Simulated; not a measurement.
Step 3 of the relaxation of Ge vacancy + Ge vacancy in germanium, charge 0: positions (Å) and forces (eV/Å). All values below come from PBE, PAW (plane waves to 420 eV). 2×2×2 shifted k-points, no spin polarisation. The relaxation began from host sites, with small random moves.

```
62
Lattice="11.5200 0.0000 0.0000 0.0000 11.5200 0.0000 0.0000 0.0000 11.5200" Properties=species:S:1:pos:R:3:forces:R:3 pbc="T T T"
Ge     0.2754     2.7073     2.7178    0.0150   -0.0783   -0.0563
Ge     1.4308     4.2835     4.2889    0.0359    0.0812    0.0701
Ge     2.6900     0.2788     2.7012    0.0353    0.1054   -0.0289
Ge     2.7065     2.7038     0.2523    0.0076    0.0375    0.1592
Ge     4.2878     1.4282     4.2872   -0.0158    0.0037    0.0173
Ge     4.2873     4.2905     1.4350   -0.0088   -0.0428   -0.0460
Ge    -0.0031    -0.0061     5.7513    0.0124    0.0183   -0.0259
Ge    -0.0191     2.7809     8.7298    0.0413    0.1069   -0.0765
Ge     1.4489     1.4496     7.2112   -0.0161   -0.0325    0.0386
Ge     1.4569     4.2336    10.1753   -0.0399    0.0705   -0.1004
Ge     2.7894    -0.0157     8.7270    0.0491    0.0204   -0.0478
Ge     2.8994     2.8977     5.7678    0.0427    0.0249    0.0011
Ge     4.2349     1.4615    10.1770    0.0943   -0.0608   -0.1158
Ge     4.3309     4.3313     7.2359   -0.0207   -0.0078    0.0019
Ge    -0.0026     5.7480    -0.0010   -0.0051   -0.0383    0.0209
Ge    -0.0081     8.7238     2.7947   -0.0038   -0.0413    0.0689
Ge     1.4480     7.2123     1.4461    0.0045    0.0371   -0.0205
Ge     1.4673    10.1855     4.2312   -0.0725   -0.1223    0.0929
Ge     2.8961     5.7633     2.8967    0.0084    0.0324    0.0430
Ge     2.7835     8.7343    -0.0192    0.0607   -0.0733    0.0475
Ge     4.3286     7.2333     4.3274    0.0009   -0.0110    0.0002
Ge     4.2269    10.1795     1.4637    0.0646   -0.0563   -0.0567
Ge    -0.0002     5.7464     5.7574    0.0462    0.0101   -0.0299
Ge     0.0115     8.6786     8.6750    0.0024   -0.0418   -0.0296
Ge     1.4458     7.2184     7.2100   -0.0578   -0.0254    0.0294
Ge     1.1665    10.2627    10.2553   -0.0428    0.0535    0.0188
Ge     2.8560     5.7388     8.6852    0.0077   -0.0409    0.0042
Ge     2.8565     8.6846     5.7336    0.0300    0.0368   -0.0454
Ge     4.2764     7.2281    10.1063   -0.0055    0.0345    0.0062
Ge     4.2788    10.1020     7.2269   -0.0405    0.0103    0.0288
Ge     5.7482    -0.0041    -0.0015   -0.0362    0.0138    0.0235
Ge     5.7636     2.8967     2.8988    0.0316    0.0276    0.0259
Ge     7.2122     1.4486     1.4481    0.0229   -0.0172   -0.0148
Ge     7.2344     4.3296     4.3301   -0.0091   -0.0173   -0.0122
Ge     8.7254    -0.0159     2.7890   -0.0920    0.0405    0.1188
Ge     8.7324     2.7836    -0.0140   -0.0465    0.0629    0.0197
Ge    10.1747     1.4586     4.2383   -0.0600   -0.0271    0.0483
Ge    10.1788     4.2296     1.4662   -0.0610    0.0684   -0.0602
Ge     5.7472    -0.0004     5.7556    0.0187    0.0316   -0.0201
Ge     5.7391     2.8584     8.6837   -0.0405    0.0002    0.0224
Ge     7.2164     1.4450     7.2125   -0.0207   -0.0603    0.0262
Ge     7.2251     4.2770    10.1099    0.0626   -0.0118   -0.0176
Ge     8.6776     0.0107     8.6776   -0.0280    0.0032   -0.0430
Ge     8.6832     2.8573     5.7392    0.0319    0.0257   -0.0531
Ge    10.2648     1.1671    10.2550    0.0029   -0.0695    0.0577
Ge    10.1041     4.2784     7.2288   -0.0094   -0.0330    0.0542
Ge     5.7497     5.7490     0.0019   -0.0100    0.0192    0.0329
Ge     5.7336     8.6865     2.8551   -0.0452    0.0070    0.0184
Ge     7.2128     7.2127     1.4466   -0.0100    0.0047   -0.0638
Ge     7.2201    10.1032     4.2813    0.0531    0.0123   -0.0139
Ge     8.6833     5.7359     2.8564    0.0333   -0.0401    0.0310
Ge     8.6734     8.6708     0.0087   -0.0154   -0.0014    0.0275
Ge    10.1068     7.2207     4.2823   -0.0061    0.0473   -0.0176
Ge    10.2430    10.2485     1.1953    0.0584   -0.0227   -0.1094
Ge     5.7614     5.7595     5.7609    0.0038    0.0282    0.0070
Ge     5.7265     8.6332     8.6320    0.0410    0.0044    0.0409
Ge     7.2004     7.1989     7.2027   -0.0178   -0.0001   -0.0110
Ge     7.1982    10.0683    10.0682   -0.0472   -0.0498   -0.0468
Ge     8.6322     5.7303     8.6362    0.0127   -0.0075    0.0251
Ge     8.6300     8.6299     5.7286    0.0239    0.0138    0.0008
Ge    10.0701     7.1974    10.0678   -0.0325   -0.0326   -0.0417
Ge    10.0644    10.0643     7.1961   -0.0393   -0.0314   -0.0241
```

The cell's energy here lies 0.019 eV above the relaxed end, reached after 6 steps.
